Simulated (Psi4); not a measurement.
Psi4 1.11, unrestricted BP86/def2-tzvp: Al(Me)2(OH) triplet ([CH3][Al]([CH3])[OH]), charge 0, multiplicity 3, 11 atoms. The geometry is a generated start, not checked to be a minimum at this level.

```yaml
task: energy
method: bp86
basis: def2-tzvp
memory: 3 GB
maxiter: 100
keys_of_the_molecule_block: symmetry c1
scf_type: df (default)
e_convergence: 1e-06 (default)
d_convergence: 1e-06 (default)
dft_radial_points: 75 (default)
dft_spherical_points: 302 (default)
basis_functions: 172
grid_points: 238216
```

```xyz
11

Al     0.3043    -0.0785     0.2201
C     -1.1915    -1.4052     0.1935
H     -0.8943    -2.3343    -0.2995
H     -2.0837    -1.0401    -0.3193
H     -1.4890    -1.6822     1.2092
C      0.3288     1.6323    -0.8130
H      1.1744     1.6652    -1.5046
H      0.4491     2.4895    -0.1454
H     -0.5752     1.8024    -1.3983
O      1.6150    -0.4137     1.1602
H      2.3621    -0.6355     1.6971
```

Charge 0 and multiplicity 3 are set for this test and not shown to be the ground state.

With the defaults (damping_percentage = 0, diis = true, scf_initial_accelerator = adiis, soscf = false, soscf_start_convergence = 0.01, guess = auto, which took SAD, diis_max_vecs = 10, level_shift = 0, level_shift_cutoff = 0.01) it converges in 14 SCF iterations. One run each on 2 threads, with these changes:
- diis_max_vecs = 6
- damping_percentage = 20
- damping_percentage = 60, diis = false, scf_initial_accelerator = none
- soscf = true, soscf_start_convergence = 0.001
- scf_initial_accelerator = none
- guess = modhuckel
- guess = sadno
- damping_percentage = 60
- level_shift = 0.1, level_shift_cutoff = 0.001

**Question.** Which runs fail or end elsewhere than the default run?

**Answer.** No convergence: damping_percentage = 60; damping_percentage = 60, diis = false, scf_initial_accelerator = none (the run ends without SCF convergence in 100 iterations). The rest reach the solution of the defaults.

| setting | SCF iterations | JK calls | end |
|---|---|---|---|
| the defaults | 14 | 15 | same solution |
| guess = sadno | 14 | 14 | same solution |
| scf_initial_accelerator = none | 14 | 15 | same solution |
| level_shift = 0.1, level_shift_cutoff = 0.001 | 14 | 15 | same solution |
| guess = modhuckel | 16 | 41 | same solution |
| diis_max_vecs = 6 | 17 | 18 | same solution |
| soscf = true, soscf_start_convergence = 0.001 | 20 | 81 | same solution |
| damping_percentage = 20 | 32 | 33 | same solution |
| damping_percentage = 60 | 100 | 101 | no convergence |
| damping_percentage = 60, diis = false, scf_initial_accelerator = none | 100 | 101 | no convergence |

An SOSCF iteration holds several JK calls; a Hückel guess adds calls on atoms.
